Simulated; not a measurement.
Consider the following.

End structure of Cl on the unreconstructed (0001) surface of Ti2AlC (top plane Al), one in a 1x1 cell, started at the site 'hollow Al-Al-Al over Ti at depth 2.2 Å':

```
CELL_PARAMETERS angstrom
      3.06600     0.00000     0.00000
     -1.53300     2.65523     0.00000
      0.00000     0.00000    33.00000
ATOMIC_POSITIONS crystal
  Al 0.33333 0.66667 0.29310
  Ti 0.66667 0.33333 0.36087
  C  0.00000 0.00000 0.39608
  Ti 0.33333 0.66667 0.43058
  Al 0.66667 0.33333 0.50005
  Ti 0.33333 0.66667 0.56917
  C  0.00000 0.00000 0.60405
  Ti 0.66667 0.33333 0.63834
  Al 0.33333 0.66667 0.70606
  Cl 0.66667 0.33333 0.75866
```

Model: 10-atom slab, 13.7 Å thick at the start under the adsorbate, 10x10x1 mesh, Fermi-Dirac 0.1 eV, dipole correction, 4 atoms held, the rest relaxed; start symmetry kept, larger cells not searched; no spin, no spin-orbit, no U, no dispersion correction.

Negative adsorption energies mean binding. The change of the work function is that of the top face, from the clean slab.

**Question.** Estimate the change of the work function that PBE run with an electronic-structure code returns for this input.

**Answer.** 0.13 eV

**Question.** Predict the work function of the top face from PBE.

**Answer.** 4.31 eV

**Question.** Give the adsorption energy against ½ Cl2(g) at the level PBE.

**Answer.** -1.62 eV

**Question.** The top vacuum level is measured from the bottom one. Give its shift from the same slab when clean at the level PBE.

**Answer.** 0.11 eV
